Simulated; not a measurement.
A periodic model of amorphous Si33N44H4 on bcc W (110): The frame is taken from a snapshot of dynamics held at 1440 K (mean kinetic temperature of the stretch 1669 K), run with the CHGNet potential and a short-range wall. N atoms were pushed apart under 1.9 Å during the dynamics, to hinder bonds among them. The film was packed at a set density and make-up, and crystal atoms are held in the hot stages. The stretch lasted under a few ps.

```
CELL_PARAMETERS angstrom
      9.55287     0.00000     0.00000
      0.00000     9.00653     0.00000
      0.00000     0.00000    19.75296
ATOMIC_POSITIONS crystal
  W  0.17968 0.01849 0.02510
  W  0.96009 0.26987 0.00284
  W  0.14588 0.49693 0.98450
  W  0.02183 0.79639 0.00932
  W  0.50234 0.01928 0.01906
  W  0.30074 0.25655 0.00165
  W  0.46935 0.52267 0.00019
  W  0.30145 0.75404 0.99503
  W  0.84645 0.01309 0.00809
  W  0.63781 0.30939 0.01158
  W  0.83393 0.53167 0.00808
  W  0.65910 0.76758 0.98888
  W  0.00000 0.00000 0.12918
  W  0.16666 0.25000 0.12918
  W  0.00000 0.50000 0.12918
  W  0.16666 0.75000 0.12918
  W  0.33333 0.00000 0.12918
  W  0.50000 0.25000 0.12918
  W  0.33333 0.50000 0.12918
  W  0.50000 0.75000 0.12918
  W  0.66667 0.00000 0.12918
  W  0.83333 0.25000 0.12918
  W  0.66667 0.50000 0.12918
  W  0.83333 0.75000 0.12918
  W  0.16666 0.00000 0.24317
  W  0.00000 0.25000 0.24317
  W  0.16666 0.50000 0.24317
  W  0.00000 0.75000 0.24317
  W  0.50000 0.00000 0.24317
  W  0.33333 0.25000 0.24317
  W  0.50000 0.50000 0.24317
  W  0.33333 0.75000 0.24317
  W  0.83333 0.00000 0.24317
  W  0.66667 0.25000 0.24317
  W  0.83333 0.50000 0.24317
  W  0.66667 0.75000 0.24317
  W  0.02511 0.97634 0.35062
  W  0.17092 0.21373 0.36306
  W  0.01558 0.45719 0.36439
  W  0.14945 0.72858 0.36161
  W  0.32125 0.97742 0.37164
  W  0.49847 0.22515 0.36741
  W  0.35285 0.48218 0.34323
  W  0.50379 0.72507 0.36052
  W  0.64353 0.98955 0.36755
  W  0.85096 0.21478 0.36300
  W  0.66879 0.46233 0.35342
  W  0.81320 0.74881 0.34845
  Si 0.36847 0.77075 0.61912
  Si 0.97883 0.07667 0.62252
  Si 0.03302 0.89405 0.49558
  Si 0.40842 0.05613 0.63135
  Si 0.56105 0.01980 0.76731
  Si 0.66687 0.80462 0.67134
  Si 0.05256 0.27387 0.75912
  Si 0.16813 0.58289 0.53765
  Si 0.11500 0.79688 0.63742
  Si 0.48877 0.52808 0.45328
  Si 0.83521 0.55937 0.45019
  Si 0.13311 0.77589 0.86180
  Si 0.24829 0.38036 0.88456
  Si 0.65543 0.25778 0.46014
  Si 0.87889 0.64828 0.87914
  Si 0.54785 0.92788 0.51217
  Si 0.65334 0.51304 0.84711
  Si 0.79554 0.52316 0.69370
  Si 0.46871 0.65965 0.82839
  Si 0.22947 0.56410 0.75032
  Si 0.95726 0.34019 0.63123
  Si 0.22447 0.33017 0.62002
  Si 0.49113 0.94038 0.87556
  Si 0.96144 0.77563 0.73548
  Si 0.67875 0.18691 0.68816
  Si 0.85096 0.67764 0.55782
  Si 0.50104 0.49782 0.69461
  Si 0.82508 0.31348 0.90572
  Si 0.45419 0.21986 0.90379
  Si 0.02610 0.06885 0.87873
  Si 0.78463 0.02387 0.55681
  Si 0.06351 0.33279 0.47494
  Si 0.33311 0.26652 0.50349
  N  0.37661 0.93328 0.94855
  N  0.06707 0.75514 0.55196
  N  0.50609 0.86990 0.43108
  N  0.56541 0.64276 0.90710
  N  0.17661 0.40001 0.80025
  N  0.10896 0.22831 0.66653
  N  0.95487 0.89765 0.66227
  N  0.83712 0.97614 0.39159
  N  0.29394 0.90640 0.66981
  N  0.30918 0.44184 0.68664
  N  0.07524 0.11362 0.79090
  N  0.93144 0.36940 0.71750
  N  0.85330 0.26821 0.46908
  N  0.28805 0.70880 0.80684
  N  0.31387 0.54487 0.93246
  N  0.71954 0.81783 0.58276
  N  0.34835 0.21123 0.59240
  N  0.42845 0.91374 0.57388
  N  0.79324 0.14797 0.62012
  N  0.13885 0.22768 0.93785
  N  0.83580 0.45832 0.85312
  N  0.12199 0.91713 0.92291
  N  0.86937 0.50355 0.61472
  N  0.66266 0.04876 0.49103
  N  0.56902 0.84062 0.79526
  N  0.95863 0.03545 0.53612
  N  0.40538 0.12846 0.45052
  N  0.97463 0.77852 0.81433
  N  0.64504 0.95630 0.93497
  N  0.50827 0.68219 0.66860
  N  0.54924 0.08076 0.67728
  N  0.85877 0.08343 0.91662
  N  0.06087 0.63734 0.91902
  N  0.45626 0.08785 0.83148
  N  0.78474 0.69107 0.72761
  N  0.18145 0.60152 0.44343
  N  0.61526 0.43502 0.50153
  N  0.55026 0.52292 0.77992
  N  0.12108 0.65782 0.69054
  N  0.61313 0.34899 0.90759
  N  0.14989 0.90978 0.42771
  N  0.64942 0.39307 0.67439
  N  0.73933 0.09909 0.75341
  N  0.09721 0.40321 0.56507
  H  0.78638 0.10423 0.79792
  H  0.30318 0.65016 0.56739
  H  0.01340 0.05534 0.75867
  H  0.77718 0.62116 0.94404
```

These are PBE, scalar-relativistic without spin-orbit coupling (plane waves to 420 eV, PAW) values and carry that method's errors. Sampling: a 2×2×1 Γ-centred mesh; Fermi-Dirac width 0.1 eV; no spin polarisation.

### Question
What static pressure (without the ions' kinetic part) does the frame have on this sampling and cutoff?

### Answer
14.7 kbar

### Question
What forces act on the atoms?

### Answer

| atom | Fx | Fy | Fz |
|---|---|---|---|
| W1 | -1.58 | -0.26 | -1.73 |
| W2 | 2.44 | -0.29 | 1.50 |
| W3 | -1.81 | 0.05 | 4.34 |
| W4 | -1.53 | -3.34 | -0.77 |
| W5 | 0.87 | 1.10 | -0.85 |
| W6 | 2.11 | 0.88 | 3.14 |
| W7 | 0.94 | 0.85 | 0.81 |
| W8 | 1.86 | -0.38 | 2.75 |
| W9 | -3.67 | -1.47 | 2.37 |
| W10 | 1.12 | -2.13 | 0.78 |
| W11 | 0.55 | -2.29 | 5.52 |
| W12 | 0.05 | -0.26 | 1.91 |
| W13 | -0.22 | 0.71 | 0.31 |
| W14 | -0.37 | 0.73 | -0.44 |
| W15 | 0.15 | 0.28 | -1.23 |
| W16 | 0.13 | -0.10 | -0.71 |
| W17 | 0.58 | 0.02 | 0.78 |
| W18 | -0.37 | 0.96 | 0.02 |
| W19 | -0.64 | 0.06 | -1.68 |
| W20 | -0.01 | -0.30 | -2.12 |
| W21 | 0.54 | -0.25 | -0.37 |
| W22 | -0.22 | 0.20 | -0.36 |
| W23 | 0.24 | 0.63 | -0.89 |
| W24 | -0.15 | 0.00 | -1.20 |
| W25 | 1.42 | -0.51 | -1.14 |
| W26 | 0.10 | -0.74 | 0.42 |
| W27 | -0.34 | -0.18 | -0.37 |
| W28 | -0.42 | -0.56 | -0.16 |
| W29 | -0.27 | -0.02 | 1.35 |
| W30 | -0.04 | -0.98 | 0.11 |
| W31 | 1.08 | -0.78 | -1.93 |
| W32 | -0.09 | 0.22 | 0.95 |
| W33 | -0.59 | 0.20 | -0.73 |
| W34 | 0.50 | -1.00 | 0.15 |
| W35 | 0.26 | -0.72 | 0.20 |
| W36 | -0.59 | 0.12 | -0.57 |
| W37 | -1.65 | 1.85 | -0.10 |
| W38 | 0.70 | 2.88 | -0.47 |
| W39 | 0.18 | 2.46 | -0.46 |
| W40 | 1.88 | -1.56 | 0.19 |
| W41 | 2.04 | -0.08 | -0.38 |
| W42 | -1.81 | 1.18 | -2.04 |
| W43 | -2.84 | -0.27 | 3.17 |
| W44 | -0.12 | -1.23 | -1.53 |
| W45 | -1.22 | -1.51 | -1.16 |
| W46 | -0.54 | 0.74 | 0.71 |
| W47 | 0.60 | 2.14 | 0.38 |
| W48 | 1.86 | -0.45 | 1.57 |
| Si49 | 2.07 | -0.63 | 2.86 |
| Si50 | 0.69 | 0.30 | 1.94 |
| Si51 | 0.01 | -1.06 | -3.70 |
| Si52 | -3.76 | -2.28 | -0.17 |
| Si53 | 1.89 | -0.74 | -2.13 |
| Si54 | -1.06 | -1.26 | 1.59 |
| Si55 | 3.01 | 5.81 | -1.91 |
| Si56 | 0.10 | -0.23 | -4.37 |
| Si57 | 2.24 | 3.35 | 0.36 |
| Si58 | -0.06 | -1.18 | 0.41 |
| Si59 | -0.12 | -0.18 | 0.19 |
| Si60 | 0.63 | -1.82 | 0.35 |
| Si61 | -0.09 | 0.04 | -1.23 |
| Si62 | 3.00 | 1.10 | 2.10 |
| Si63 | 1.97 | 0.13 | -0.63 |
| Si64 | -3.26 | -2.65 | -1.49 |
| Si65 | 2.74 | -2.96 | 3.80 |
| Si66 | 0.76 | -5.01 | -0.79 |
| Si67 | -1.68 | 5.57 | -0.53 |
| Si68 | -1.36 | -1.22 | -0.99 |
| Si69 | -0.21 | 2.26 | -1.08 |
| Si70 | 2.96 | 1.16 | 2.67 |
| Si71 | 2.47 | -3.67 | 3.21 |
| Si72 | -2.12 | -1.72 | -5.27 |
| Si73 | 3.71 | 6.66 | -2.61 |
| Si74 | -0.33 | -2.37 | -0.58 |
| Si75 | -0.60 | -0.73 | -0.71 |
| Si76 | -2.10 | -1.36 | 0.83 |
| Si77 | 1.83 | 1.64 | -1.35 |
| Si78 | 1.98 | 0.30 | 2.20 |
| Si79 | -2.36 | -1.45 | -2.60 |
| Si80 | -1.88 | -1.64 | -0.88 |
| Si81 | 0.26 | -0.29 | -1.86 |
| N82 | -0.01 | -1.60 | -1.67 |
| N83 | 0.20 | -2.36 | 2.29 |
| N84 | -0.40 | 0.84 | 1.08 |
| N85 | -0.59 | -0.83 | -1.74 |
| N86 | -0.87 | 0.53 | 0.29 |
| N87 | -1.77 | -2.90 | 0.51 |
| N88 | 2.76 | 0.59 | 1.13 |
| N89 | 0.90 | -0.53 | -0.05 |
| N90 | -2.94 | 1.33 | 0.60 |
| N91 | 2.56 | 1.19 | -0.54 |
| N92 | -0.97 | -3.86 | 4.06 |
| N93 | -3.35 | 2.03 | 0.08 |
| N94 | 0.28 | 0.22 | -1.09 |
| N95 | -0.20 | -1.51 | 0.28 |
| N96 | 1.36 | 1.65 | -1.54 |
| N97 | 1.45 | 0.80 | -1.20 |
| N98 | -0.09 | 0.46 | -1.77 |
| N99 | 2.71 | 1.09 | -3.43 |
| N100 | 1.60 | 0.24 | 1.02 |
| N101 | -1.70 | -1.10 | -1.78 |
| N102 | -0.77 | 2.41 | -2.58 |
| N103 | -1.50 | 1.14 | -2.29 |
| N104 | -1.06 | 4.22 | -1.47 |
| N105 | 3.09 | 3.48 | 2.17 |
| N106 | -2.26 | -0.39 | 2.23 |
| N107 | 1.20 | 0.29 | 1.51 |
| N108 | -1.36 | 0.73 | 0.16 |
| N109 | 2.11 | 0.63 | 4.50 |
| N110 | -1.85 | -0.96 | 0.81 |
| N111 | -0.16 | 0.26 | -1.87 |
| N112 | -4.29 | -1.68 | 1.82 |
| N113 | 2.33 | 2.86 | -3.59 |
| N114 | -2.20 | 1.30 | -2.13 |
| N115 | -0.41 | 4.05 | -0.33 |
| N116 | 1.32 | 1.14 | -1.18 |
| N117 | -1.07 | -1.27 | 0.37 |
| N118 | 0.57 | -0.47 | -1.11 |
| N119 | -2.36 | 0.23 | 1.09 |
| N120 | -2.55 | -0.60 | 3.10 |
| N121 | 0.16 | -1.49 | -2.22 |
| N122 | 0.05 | -0.75 | 2.90 |
| N123 | -0.56 | -0.99 | 1.37 |
| N124 | -1.66 | -1.62 | 2.74 |
| N125 | -0.37 | 0.66 | -0.02 |
| H126 | 0.86 | 0.63 | 0.95 |
| H127 | 0.70 | -0.47 | 0.28 |
| H128 | -0.17 | -1.26 | -0.18 |
| H129 | -1.13 | 1.17 | -1.23 |
(forces in eV/Å)
